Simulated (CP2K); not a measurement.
Several settings converged on InAs (R3m, 2 atoms in the cell)

```
CELL_PARAMETERS angstrom
      4.27221     0.00000     0.00000
      2.13611     3.69984     0.00000
      2.13611     1.23328     3.48825
ATOMIC_POSITIONS crystal
  In 0.00478 0.00478 0.00478
  As 0.25000 0.25000 0.25000
```

Base method: LDA (Pade form), GPW, DZVP-MOLOPT-SR-GTH basis, GTH-PADE potentials (GTH_POTENTIALS) run with CP2K.

Base settings: CUTOFF = 500 Ry; REL_CUTOFF = 40 Ry; SMEAR/METHOD = FERMI_DIRAC; ELECTRONIC_TEMPERATURE = 580.23 K; KPOINTS/SCHEME = MONKHORST-PACK 3 3 3; XC_FUNCTIONAL = PADE; In/BASIS_SET = DZVP-MOLOPT-SR-GTH; In/POTENTIAL = GTH-PADE-q13; As/BASIS_SET = DZVP-MOLOPT-SR-GTH; As/POTENTIAL = GTH-PADE-q5.

**The k-point mesh**

Moved along: GAMMA_CENTERED.

The second cell is the first with its lattice scaled by 0.98.

Only quantities that move along the ladder and can be compared are tabulated.

| KPOINTS/SCHEME | free energy less the last step's (meV/atom) | energy of the compressed cell less the first (meV/atom) | pressure (GPa) | largest difference of a force vector from the last step's (eV/Å) |
|---|---|---|---|---|
| MONKHORST-PACK 2 2 2 | 995.38 | 103.73 | 7.80 | 0.216 |
| MONKHORST-PACK 3 3 3 | 236.19 | 42.04 | 2.03 | 0.063 |
| MONKHORST-PACK 5 5 5 | 25.10 | 24.50 | 0.41 | 0.013 |
| MONKHORST-PACK 6 6 6 | 9.87 | 23.17 | 0.29 | 0.007 |
| MONKHORST-PACK 8 8 8 | 1.88 | 22.48 | 0.23 | 0.002 |
| MONKHORST-PACK 11 11 11 | 0.12 | 22.32 | 0.21 | 0.000 |
| MONKHORST-PACK 12 12 12 | 0.00 | 22.30 | 0.21 | 0.000 |

Coarsest KPOINTS/SCHEME that holds the free energy within 5 meV/atom of the last step, with all finer ones: MONKHORST-PACK 8 8 8; the step before is off by 9.9 meV/atom.

Coarsest KPOINTS/SCHEME that holds the forces within 0.01 eV/Å of the last step, with all finer ones: MONKHORST-PACK 6 6 6; the step before is off by 0.013 eV/Å.

Coarsest KPOINTS/SCHEME that holds the energy of the compressed cell less the first within 2 meV/atom of the last step, with all finer ones: MONKHORST-PACK 6 6 6; the step before is off by 2.2 meV/atom.

The energy difference between the two cells stays within 1 meV/atom of the last step's from MONKHORST-PACK 6 6 6 on, the total only from MONKHORST-PACK 11 11 11 on: much of the error is common to both cells and cancels.

**The width of Fermi-Dirac smearing**

In this ladder: KPOINTS/SCHEME = MONKHORST-PACK 5 5 5.

Narrow widths need finer meshes than wide ones, so the last steps can hold mesh noise.

Only quantities that move along the ladder and can be compared are tabulated; pressure and forces are left out, as mesh noise rules them at narrow widths.

| ELECTRONIC_TEMPERATURE | free energy less the last step's (meV/atom) | energy extrapolated to zero width less the last step's (meV/atom) |
|---|---|---|
| 11604.5 K | -473.97 | 156.54 |
| 5802.26 K | -64.86 | 32.76 |
| 3481.36 K | -13.16 | 6.96 |
| 2320.9 K | -3.49 | 1.43 |
| 1160.45 K | 0.00 | 0.00 |

Widest ELECTRONIC_TEMPERATURE that holds the energy extrapolated to zero width within 2 meV/atom: not settled: the last two steps still differ by 1.4 meV/atom, over half the tolerance, so the ladder does not show it.

Widest ELECTRONIC_TEMPERATURE that holds the free energy within 5 meV/atom: not settled: the last two steps still differ by 3.5 meV/atom, over half the tolerance, so the ladder does not show it.

**The width of cold smearing**

In this ladder: SMEAR/METHOD = MARZARI_VANDERBILT; ELECTRONIC_TEMPERATURE = default; KPOINTS/SCHEME = MONKHORST-PACK 5 5 5.

Narrow widths need finer meshes than wide ones, so the last steps can hold mesh noise.

Only quantities that move along the ladder and can be compared are tabulated; pressure and forces are left out, as mesh noise rules them at narrow widths.

```csv
SIGMA,free energy less the last step's (meV/atom)
0.5 eV,8.37
0.3 eV,1.80
0.2 eV,-0.11
0.1 eV,-0.12
0.05 eV,0.00
```

Widest SIGMA that holds the free energy within 0.5 meV/atom of the last step, with all finer ones: 0.2 eV; the step before is off by 1.8 meV/atom.

On the base run: the starting cell has typed, rounded lattice constants, without a prior relaxation at this level. Its lattice was rescaled by up to half a per cent. One atom was moved a little off its site on purpose. Values carry the incompleteness of an atom-centred basis. The run gives no clean gap (levels at the Fermi energy touch, overlap or are partly filled at this smearing), which alone does not show that the compound is a metal. Without a gap this mesh is coarse (it stands for a supercell whose shortest vector is 13 Å).

Left out of this page: 3 runs of the series outside the window shown, repeating another row's setting, or not comparable; 1 run of the series unsound by tests on forces, stress, charge or solver warnings.
